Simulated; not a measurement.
Base system: CsSnBr3 in the cubic perovskite structure (space group Pm-3m, No. 221; a = 5.7645 Å). Axes: x, y, z lie along the cube axes.

Computed with plane-wave PAW DFT at the PBEsol level (unnamed code 420 eV), scalar-relativistic without spin-orbit coupling.

The change: uniaxial strain ε_yy = +1.87 %, all other strain components held at zero, atoms relaxed at fixed cell.

Task: Predict the stress tensor and what it implies for the stiffness.

Result: Stress of the strained cell less that of the base (GPa, compression positive):
```
  -0.13    0.00    0.00
   0.00   -0.88    0.00
   0.00    0.00   -0.13
```

Then −Δσ_ii/ε with ε = 0.0187 gives secant stiffness values (nonlinear terms included at this strain): C22 ≈ 47 GPa.

Whether these cells are dynamically stable was not tested. Many cubic perovskites are stable only at high temperature; tilts and polar distortions were not tested.
